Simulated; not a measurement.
Base system: InSe (space group R3m, No. 160; a = 4.0196 Å, c = 25.2468 Å (hexagonal axes); layered, stacked along the Cartesian z axis).

Computed with DFT with r2SCAN+rVV10, PAW potentials and a 500 eV plane-wave cutoff, scalar-relativistic without spin-orbit coupling, earlier PAW set.

Before the change:

Volume per atom: 29.44 Å³
Band gap: 0.80 eV

Modification: the layers are restacked (two layers a cell, second shifted by a/√3 one way, start P-6m2; a/√3 is a third of the long diagonal of a hexagonal layer's cell, and shifts in brackets are in units of the in-plane vectors) and relaxed.

Starting cell:

```
CELL_PARAMETERS angstrom
     -2.00979    -3.48105     0.00000
     -2.00979     3.48105     0.00000
      0.00000     0.00000   -16.83117
ATOMIC_POSITIONS crystal
  Se 0.33333 0.66667 0.00000
  In 0.00000 0.00000 0.92477
  In 0.00000 0.00000 0.75924
  Se 0.33333 0.66667 0.68397
  Se 0.66667 0.33333 0.50000
  In 0.33333 0.66667 0.42477
  In 0.33333 0.66667 0.25924
  Se 0.66667 0.33333 0.18397
```

What happens to the gap character?

The gap character (in this cell's own zone, which can be folded) comes out as direct at Γ.

Estimate the effect on the energy relative to the base.

The energy is nearly the same.

Predict the new volume per atom.

The volume per atom stays essentially unchanged (29.43 Å³ against 29.44 Å³ before).

What does the calculation give for the band gap after the change?

The band gap stays 0.80 eV.

Stability against distortions was not tested. Labels are those of the standard path for the cell's own space group.
